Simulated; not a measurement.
**What pressure 0.9 GPa does to Cu3N**

The reference is Cu₃N (space group Pm-3m, No. 221; a = 3.787 Å).

The change: a hydrostatic pressure of 0.9 GPa.

All numbers come from r2SCAN, no spin-orbit coupling. Settings: 9×9×9 k-points, 0.05 eV Fermi–Dirac smearing.

The volume per atom shrinks by 0.09 Å³ to 13.49 Å³ and the density increases by 0.04 g/cm³ (6.26 g/cm³ → 6.30 g/cm³). The lattice parameter a drops by 0.87 pm, from 378.7 pm to 377.9 pm and the shortest interatomic distance shrinks by 0.43 pm to 188.9 pm. The band gap decreases by 0.02 eV to 0.21 eV and the gap character remains indirect, R → M. The smallest direct gap falls by 0.02 eV, from 0.81 eV to 0.79 eV and the width of the top valence band hardly moves (1.93 eV against 1.95 eV). The hole mass (degenerate bands, along [100]) goes from 0.13, 0.13, 2.0 mₑ (at R) to 0.13, 0.13, 1.9 mₑ (at R) and the valley order (the lowest conduction-band minima on the path, energy above the VBM, named in the base's zone) goes from M along ⟨110⟩ 0.23 eV; Γ 1.21 eV to M along ⟨110⟩ 0.21 eV; Γ 1.23 eV.

Final structure:

```xyz
4
Lattice="3.7785 0.0000 0.0000 0.0000 3.7785 0.0000 0.0000 0.0000 3.7785" Properties=species:S:1:pos:R:3 pbc="T T T"
N      0.0000     0.0000     0.0000
Cu     1.8893     0.0000     0.0000
Cu     0.0000     0.0000     1.8893
Cu     0.0000     1.8893     0.0000
```

Load acts through the strain it causes; cell and atoms are relaxed under it. Masses are band curvatures over ±0.01 Å⁻¹ around the edge. Whether these cells are dynamically stable was not tested. All final runs are without spin polarisation. The zero or small gap of Cu3N can change with the level of theory.
